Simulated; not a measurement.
**A computed series for GaSb: response to strain**

The parent structure is GaSb in the zinc blende structure (space group F-43m, No. 216; a = 6.213 Å). Axes: x, y, z lie along the cube axes.

Strains are applied to the cell and any free atomic positions relax.

The values are results of PBE (PAW, no spin-orbit coupling), not measurements.

Notes on the quantities. energy relative to the base: free energy F.

| variant | shortest interatomic distance | energy relative to the base |
|---|---|---|
| base | 2.690 Å | 0 meV/atom |
| tensor shear ε_xy = +0.29 % | 2.688 Å | +0.1 meV/atom |
| tensor shear ε_xy = +0.57 % | 2.686 Å | +0.4 meV/atom |
| tensor shear ε_xy = +2.00 % | 2.675 Å | +5.5 meV/atom |
| tensor shear ε_xy = +1.14 % | [?] | +1.8 meV/atom |
| tensor shear ε_xy = +1.71 % | 2.677 Å | +4.0 meV/atom |
| tensor shear ε_xy = +0.86 % | 2.684 Å | [?] |
| tensor shear ε_xy = +1.43 % | 2.679 Å | +2.8 meV/atom |

Q: What belongs in the blanks?

A: 
- tensor shear ε_xy = +1.14 %, shortest interatomic distance: 2.681 Å
- tensor shear ε_xy = +0.86 %, energy relative to the base: +1.0 meV/atom

Whether these cells are dynamically stable was not tested. All final runs are without spin polarisation.
